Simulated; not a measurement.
For antifluorite Na₂O, r²SCAN (plane waves, PAW) gives:

| Property | Result |
|---|---|
| lattice parameter a | 5.497 Å |
| bulk modulus | 52.5 GPa |
| cohesive energy | 3.02 eV/atom |
| band gap at the measured cell | 2.51 eV |

### Question
What does HSE06 (plane waves, PAW) give for the same quantities?

### Answer

- lattice constant a: 5.508 Å (grows by 0.2 %)
- bulk modulus: 51.7 GPa (decreases by 1.5 %)
- cohesive energy: 2.81 eV/atom (drops by 0.21 eV/atom)
- band gap at the measured cell: 3.37 eV (increases by 0.86 eV)

For comparison: lattice constant a 5.55 Å (measured, room temperature, not corrected to a static lattice; as tabulated in Shukla et al. (1998), arXiv:cond-mat/9803380); cohesive energy 3.05 ± 0.03 eV/atom (derived here from tabulated measurements, copied from a table, unchecked, brought to a static lattice with a Debye model, atoms in their spin–orbit ground levels; inputs from the CRC Handbook).

Changes are worked out from the printed values.

Unless a cell is named, each level is at its own relaxed cell (r²SCAN 13.85, HSE06 13.93 Å³/atom).

Density-functional gaps are differences of (generalised) Kohn–Sham levels.

The program's density-functional and Hartree–Fock values are scalar-relativistic unless marked +SOC, with PAW data made under PBE.
